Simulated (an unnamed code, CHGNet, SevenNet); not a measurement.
# HfSi2 (model structure, started from the AlB2 type, P6/mmm, No. 191, 3 atoms in the cell): equilibrium lattice constant a by level of theory

No measured value is used here.

```tsv
level (code)	value (Å)
CHGNet 0.3.0	4.123
SevenNet-0	4.023
SevenNet-l3i5	4.166
LDA (unnamed code)	(withheld)
PBE (unnamed code)	4.058
PBEsol (unnamed code)	(withheld)
```

Task: Some entries are withheld; supply them.

Result: 
- LDA (unnamed code), value (Å): 3.995
- PBEsol (unnamed code), value (Å): 4.028

Density-functional levels without +SOC have no spin–orbit coupling. CHGNet 0.3.0, SevenNet-0, SevenNet-l3i5: the cell moved over 20 % in volume from its start. The unnamed code's density-functional and Hartree–Fock values are scalar-relativistic unless marked +SOC, with PAW data made under PBE.

Machine-learned potentials (CHGNet 0.3.0, SevenNet-0, SevenNet-l3i5) are trained on DFT data: a solid inside that data is no test of them.

A model structure was made by putting elements into a prototype or built by hand; it is no filed structure, need not be a known phase, and can be a saddle point held by its symmetry.
